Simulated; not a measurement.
**CdTe: response to strain**

Take CdTe in the zinc blende structure (space group F-43m, No. 216; a = 6.618 Å) as the base. Axes: x, y, z lie along the cube axes.

Strains are applied to the cell and any free atomic positions relax.

All numbers come from DFT with PBE, PAW potentials and a 420 eV plane-wave cutoff, scalar-relativistic without spin-orbit coupling.

Notes on the quantities. energy relative to the base: free energy F; pressure: mean of the normal stresses, compression positive.

```tsv
change	energy relative to the base	largest internal atomic displacement	band gap	pressure
base	0 meV/atom	–	0.59 eV	0.00 GPa
tensor shear ε_xy = +2.00 %	+3.4 meV/atom	(withheld)	0.49 eV	0.01 GPa
tensor shear ε_xy = +1.43 %	+1.7 meV/atom	0.018 Å	0.52 eV	0.00 GPa
tensor shear ε_xy = +0.57 %	+0.3 meV/atom	–	0.56 eV	0.00 GPa
tensor shear ε_xy = +1.14 %	+1.1 meV/atom	0.014 Å	0.53 eV	0.00 GPa
tensor shear ε_xy = +1.71 %	(withheld)	0.021 Å	0.50 eV	0.01 GPa
tensor shear ε_xy = +0.86 %	+0.6 meV/atom	(withheld)	0.54 eV	0.00 GPa
```

Q: Some entries are withheld; estimate them.

A: 
- tensor shear ε_xy = +2.00 %, largest internal atomic displacement: 0.025 Å
- tensor shear ε_xy = +1.71 %, energy relative to the base: +2.5 meV/atom
- tensor shear ε_xy = +0.86 %, largest internal atomic displacement: 0.011 Å

Spin-orbit coupling, missing from the scalar runs, can matter with Te. No phonon test of stability was made.
